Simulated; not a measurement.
# Pd, point defects

The parent structure is a 12-atom supercell of Pd in the fcc (Cu type) structure (space group Fm-3m, No. 225; a = 3.943 Å) at its relaxed geometry.

One neutral defect a cell, atoms relaxed at fixed cell.

Computed with Kohn–Sham DFT with the PBE functional, run with PAW and 420 eV plane waves, without spin-orbit coupling, earlier PAW set.

| change | pressure | largest displacement of a host atom from its site in the perfect cell |
|---|---|---|
| perfect supercell | 0.1 GPa | – |
| Ni on a Pd site | -2.9 GPa | 0.04 Å |
| Se on a Pd site (arrangement A) | 2.8 GPa | 0.06 Å |
| Fe on a Pd site | -1.8 GPa | 0.04 Å |
| Se on a Pd site (arrangement B) | 2.8 GPa | 0.06 Å |

The magnetic state is the one reached from the starting moments; the real material's order can differ, and small cells can't hold many antiferromagnetic ones. The cell is small, so the values are those of an ordered compound at a high defect concentration; dilute-limit values will differ. Spin-polarised in the final run: Ni on a Pd site and Fe on a Pd site; the other runs are not.
